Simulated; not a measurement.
Step 1 of the relaxation of Ga on the Si site + 1 H in silicon, charge 0: positions (Å) and forces (eV/Å). Level of theory: PBE, PAW (plane waves to 420 eV). 2×2×2 shifted k-points, no spin polarisation. The relaxation began from host sites, with small random moves. Other starts of this defect can end lower.

```
65
Lattice="10.9400 0.0000 0.0000 0.0000 10.9400 0.0000 0.0000 0.0000 10.9400" Properties=species:S:1:pos:R:3:forces:R:3 pbc="T T T"
Ga     0.0143    -0.0341     0.0473    0.9231    1.0596    0.3156
Si    -0.0331     2.7703     2.6996    0.3451   -0.3474    0.6056
Si     1.3805     1.4238     1.3837    0.3719   -0.0201    0.1511
Si     1.3763     4.1029     4.1008   -0.0941   -0.0694   -0.1032
Si     2.7053    -0.0171     2.7843    0.3448    0.3953   -0.7039
Si     2.7848     2.7682     0.0037   -0.5489   -0.2955   -0.2466
Si     4.1040     1.3757     4.1059   -0.0995   -0.0534    0.0141
Si     4.0967     4.1080     1.3634    0.3105    0.1891    0.3352
Si    -0.0041    -0.0074     5.4669    0.1496    0.1460    0.0474
Si     0.0443     2.7141     8.2396   -0.5002    0.1162   -0.4565
Si     1.3753     1.3676     6.8420    0.1424   -0.1694    0.0112
Si     1.3667     4.1100     9.5676    0.2504   -0.0322    0.2457
Si     2.7382     0.0083     8.2643   -0.0898   -0.2261   -0.7652
Si     2.7422     2.7396     5.4729   -0.0746   -0.0369    0.0201
Si     4.1098     1.3643     9.5767    0.1289    0.1619    0.1625
Si     4.0979     4.1094     6.8410    0.1109   -0.0371    0.0305
Si     0.0069     5.4688    -0.0056   -0.1618   -0.0528    0.1284
Si    -0.0487     8.1814     2.7610    0.4229    0.3501   -0.5374
Si     1.3607     6.8346     1.3624    0.0067    0.1638    0.1441
Si     1.3669     9.5773     4.0949   -0.4501   -0.4243    0.2554
Si     2.7419     5.4693     2.7407   -0.1322    0.0819   -0.1448
Si     2.6946     8.2319    -0.0353    0.2808   -0.1534    0.2941
Si     4.0941     6.8405     4.1039    0.0936    0.0428   -0.0013
Si     4.1002     9.5812     1.3681   -0.2126   -0.0690   -0.0265
Si     0.0067     5.4695     5.4640    0.0266   -0.0267    0.0879
Si     0.0263     8.1559     8.2273   -0.4804    0.3272   -0.5092
Si     1.3657     6.8373     6.8463    0.1326   -0.2079   -0.2209
Si     1.3252     9.5613     9.5314    0.7824   -0.2381   -0.0154
Si     2.7383     5.4723     8.2130   -0.0422   -0.0136   -0.1476
Si     2.7262     8.2058     5.4715    0.0329    0.0601    0.0549
Si     4.0935     6.8381     9.5731   -0.0225    0.1047    0.1230
Si     4.1107     9.5690     6.8388   -0.1668    0.2113    0.1544
Si     5.4754     0.0049    -0.0053   -0.0341   -0.1319    0.1352
Si     5.4616     2.7333     2.7323    0.1236    0.0634   -0.0705
Si     6.8338     1.3675     1.3593    0.1755    0.2166   -0.0993
Si     6.8455     4.1002     4.1059   -0.1929    0.0569   -0.0750
Si     8.2450     0.0420     2.7198   -0.4022   -0.6126   -0.0865
Si     8.2110     2.7299    -0.0595    0.0195   -0.1104    0.5750
Si     9.5727     1.3746     4.1080    0.2466    0.1458   -0.0744
Si     9.5716     4.0948     1.3721   -0.4022    0.3137   -0.5607
Si     5.4702     0.0075     5.4650    0.0057   -0.1215    0.0148
Si     5.4738     2.7269     8.2063   -0.0557    0.1785   -0.0414
Si     6.8327     1.3736     6.8330   -0.1642    0.1756   -0.3110
Si     6.8429     4.1089     9.5759   -0.1495    0.0914   -0.1922
Si     8.1815     0.0414     8.1685   -0.0123   -0.6451    0.0691
Si     8.2060     2.7385     5.4618    0.0139    0.0168    0.1950
Si     9.5524     1.3346     9.5265   -0.0643    0.5556   -0.0208
Si     9.5772     4.1101     6.8387    0.2258   -0.2834    0.1442
Si     5.4641     5.4764     0.0022    0.0658   -0.0059   -0.0280
Si     5.4767     8.1991     2.7362   -0.1851    0.1302   -0.0112
Si     6.8308     6.8422     1.3712    0.2190    0.0926   -0.2084
Si     6.8384     9.5756     4.0941    0.2566    0.1932   -0.0741
Si     8.1973     5.4745     2.7365    0.0614   -0.0633   -0.0566
Si     8.2443     8.2472     0.0167   -0.7952   -0.7910   -0.3236
Si     9.5781     6.8308     4.1047   -0.3284   -0.1671    0.2660
Si     9.5715     9.5645     1.3080   -0.2368   -0.2417    1.8297
Si     5.4657     5.4773     5.4670    0.0574   -0.0619    0.0557
Si     5.4664     8.1986     8.2102    0.0261    0.0073   -0.0168
Si     6.8343     6.8444     6.8423    0.0078   -0.0858   -0.0268
Si     6.8364     9.5642     9.5758    0.1462    0.2249   -0.1555
Si     8.2097     5.4714     8.1974   -0.1294    0.0253    0.0172
Si     8.2039     8.2001     5.4775    0.0075    0.0976   -0.1152
Si     9.5646     6.8337     9.5747    0.0275   -0.0260    0.1542
Si     9.5782     9.5769     6.8321   -0.0033   -0.2250    0.2832
H     -0.9092    -0.8438    -0.9230   -0.3106    0.0505   -0.4941
```

The cell's energy here lies 1.57 eV above the relaxed end, reached after 14 steps.
